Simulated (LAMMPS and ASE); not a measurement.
Interatomic potentials scored against PBE on 6 thermal frames of Sb (a7), 72 atoms, from CHGNet MD at 300 K and 0 GPa (started from the crystal; by its diffusion the run was neither plainly solid nor liquid, whereas real antimony is a solid at 300 K; atoms strayed far from their a7 sites, so the frames are strongly distorted and don't show the real crystal's thermal motion).

Reference: DFT, PBE, plane waves, the unnamed code's soft norm-conserving pseudopotentials, run with the unnamed code at one k-point, whose own sampling error enters the misses (most for metals); rms force 0.47 eV/Å, static pressure 0.7 GPa, which carries the basis error of a finite cutoff. Potentials ran in LAMMPS and ASE. The frames were drawn by MD with CHGNet 0.3.0, so they lie where that potential goes, which can favour it. The MPtrj networks were trained on PBE and PBE+U, and their training set holds relaxations of crystals, many of these compositions among them. Potentials trained on another functional, or fitted to measurement, also carry the gap between that and the reference.

- SevenNet-0: SevenNet-0, trained on MPtrj
- CHGNet r2SCAN: CHGNet transfer-learned on r2SCAN data
- CHGNet 0.3.0: CHGNet 0.3.0, trained on MPtrj (PBE and PBE+U)
- SevenNet-l3i5: SevenNet-l3i5, trained on MPtrj
- fitted Lennard-Jones: Lennard-Jones 12-6 pair potential, with sigma and epsilon fitted to these very forces

```tsv
potential	force RMSE (eV/Å)	RMSE over rms force	force correlation	relative energy RMSE (meV/atom)	static pressure miss (GPa)
SevenNet-l3i5	0.17	0.36	0.94	2.7	-0.0
SevenNet-0	0.19	0.40	0.93	4.6	-0.5
fitted Lennard-Jones	0.30	0.63	0.78	14	-1.4
CHGNet 0.3.0	0.33	0.70	0.75	14	-0.5
CHGNet r2SCAN	0.45	0.96	0.28	15	-0.7
```
